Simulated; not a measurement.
Structure of amorphous B24O36 (periodic cell):

```xyz
60
Lattice="9.0030 0.0000 0.0000 0.0000 9.0030 0.0000 0.0000 0.0000 9.0030" Properties=species:S:1:pos:R:3 pbc="T T T"
B      2.6226     8.5127     3.1924
B      7.4321     4.2766     6.6773
B      2.1763     8.1104     8.6618
B      0.4312     7.2379     5.4106
B      2.5629     6.3386     4.3369
B      8.3485     2.8274     3.2592
B      6.2918     6.5234     2.6030
B      8.4721     5.1692     2.6765
B      2.7610     1.5001     1.8820
B      1.9180     1.4201     7.6933
B      5.5173     5.7952     7.4149
B      7.2589     7.7210     4.4950
B      5.3817     2.9988     5.9578
B      7.8161     8.4206     6.7018
B      0.9675     1.2134     3.4135
B      3.9898     1.0050     6.2249
B      0.9256     3.4935     6.7389
B      4.7293     2.7934     1.1445
B      7.8166     8.6944     0.1794
B      3.2138     4.3321     5.5383
B      6.9314     1.7179     1.4529
B      5.0987     5.2955     0.8967
B      4.0087     7.6954     6.8646
B      0.3939     6.8476     1.0055
O      8.9000     4.0614     3.4051
O      3.1429     1.6113     7.1118
O      7.3084     2.6393     2.3892
O      4.9172     5.3485     8.5483
O      0.0853     7.8767     6.5874
O      6.7280     3.1896     6.1913
O      5.6967     1.8550     0.8631
O      0.8990     2.3227     7.4776
O      8.2360     7.4461     0.5928
O      6.8166     5.4181     7.1098
O      0.4056     5.7909     1.8869
O      2.0644     3.9217     6.1156
O      3.4079     2.4113     1.1077
O      7.3805     8.9243     7.9008
O      3.2346     5.1494     4.4283
O      5.3513     6.4519     1.6110
O      4.9387     6.7277     6.5909
O      2.9646     7.2090     3.3552
O      4.4788     4.0207     6.0300
O      1.6571     6.6612     5.3215
O      4.9952     4.0819     1.5096
O      3.2981     7.6662     8.0257
O      1.6254     0.3714     8.5430
O      1.5500     0.0612     3.8974
O      1.6258     7.2178     0.5400
O      8.8604     1.7457     3.9880
O      3.3105     0.2934     2.2806
O      8.4988     7.0935     4.4005
O      3.8986     8.6787     5.9067
O      1.5101     1.8643     2.3263
O      7.7517     0.6684     1.1415
O      7.1575     5.4726     2.7268
O      6.3308     7.5832     3.4897
O      8.8050     4.2747     6.6860
O      4.9880     1.7236     5.6272
O      6.9772     8.4732     5.6117
```

Calculation: PBE, scalar-relativistic without spin-orbit coupling (plane waves to 420 eV, PAW).

The cell was made by melting and quenching with the CHGNet potential and then relaxed with DFT. O atoms were pushed apart under 1.9 Å during the dynamics, to hinder bonds among them. The hot cell started wider than the set density and was brought back towards it in steps. It is the lowest in DFT energy of 2 quenches. It is a model cell: composition and starting density were chosen by hand, and all elements were melted together. No dispersion term was used. Its density started from a set value of 1.90 and ended at 1.90 g/cm³. The simulated quench (nominally 81 K/ps over its main leg) is rapid and tends to freeze in more defects than a deposited or slowly cooled glass has. One small periodic cell is one sample of the glass; other quenches scatter about these values. The volume was held where the preparation left it, at a PBE pressure of 1.3 GPa. Stress components on the final sampling reach 1.9 GPa.

Cut-offs for bonds: B-B 1.97 Å, B-O 1.62 Å, O-O 1.58 Å. Two cations that share two anions don't count as bonded, nor two that share one unless they lie closer than B-B 1.80 Å.

Give the coordination numbers, mean bond lengths and angles.


* **Mean coordination of B by anions**: 3.00 (24 with 3)
* **Mean coordination of O**: 2.00 (36 with 2)
* **Mean B-O bond**: 1.374 Å (spread 0.010 Å, 72 counted)
* **Bond angle at B**: mean 120.0°, spread 2.6°
* **Bond angle at O**: mean 131.6°, spread 11.6°

List the pairs of like atoms that count as bonded by the rules above.

There are none by these rules.

What Bader charges do the atoms carry, from a run on the zone centre alone?

Means (range): B +2.38 e (+2.35 to +2.39), O -1.58 e (-1.60 to -1.57).
```tsv
atom	charge (e)
B1	+2.36
B2	+2.37
B3	+2.39
B4	+2.37
B5	+2.38
B6	+2.38
B7	+2.38
B8	+2.38
B9	+2.37
B10	+2.38
B11	+2.39
B12	+2.36
B13	+2.38
B14	+2.36
B15	+2.35
B16	+2.37
B17	+2.39
B18	+2.38
B19	+2.38
B20	+2.39
B21	+2.38
B22	+2.38
B23	+2.38
B24	+2.38
O25	-1.57
O26	-1.60
O27	-1.59
O28	-1.60
O29	-1.58
O30	-1.58
O31	-1.58
O32	-1.57
O33	-1.59
O34	-1.59
O35	-1.58
O36	-1.60
O37	-1.59
O38	-1.58
O39	-1.57
O40	-1.57
O41	-1.58
O42	-1.57
O43	-1.58
O44	-1.59
O45	-1.58
O46	-1.60
O47	-1.59
O48	-1.59
O49	-1.58
O50	-1.58
O51	-1.58
O52	-1.59
O53	-1.59
O54	-1.58
O55	-1.59
O56	-1.60
O57	-1.57
O58	-1.58
O59	-1.58
O60	-1.57
```
